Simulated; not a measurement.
**Fe3Si (Fm-3m, No. 225; start mp-2199)**

Computed with PBE (plane waves, PAW).

Run with plane-wave cutoff 500 eV, spin-polarised start, scalar-relativistic PAW data made under PBE.

Cell (relaxed at this level):

```cif
data_Fe12Si4
_chemical_formula_sum 'Fe12 Si4'
_space_group_name_H-M_alt 'Fm-3m'
_space_group_IT_number 225
_space_group_name_Hall '-F 4 2 3'
_cell_length_a 5.60106
_cell_length_b 5.60106
_cell_length_c 5.60106
_cell_angle_alpha 90.000
_cell_angle_beta 90.000
_cell_angle_gamma 90.000
loop_
_atom_site_label
_atom_site_type_symbol
_atom_site_symmetry_multiplicity
_atom_site_Wyckoff_symbol
_atom_site_fract_x
_atom_site_fract_y
_atom_site_fract_z
_atom_site_occupancy
Fe1 Fe 8 c 0.25000 0.25000 0.25000 1
Fe2 Fe 4 b 0.50000 0.50000 0.50000 1
Si1 Si 4 a 0.00000 0.00000 0.00000 1
```
(The calculation used a cell of 4 atoms; values per cell refer to that cell.)

```yaml
magnetic moment (largest site, within a sphere): 2.52 μB
```

Note: the magnetic order was assumed, not searched for or taken from measurement; the relaxation could not lower the start's symmetry, so the cell can be a saddle point above a distorted one.

Moments are spin moments.

Computed values are for the static lattice.

It cost very roughly 80 core-seconds of CPU time.

A start named mp-… is a Materials Project structure, which can be a computed phase never made.
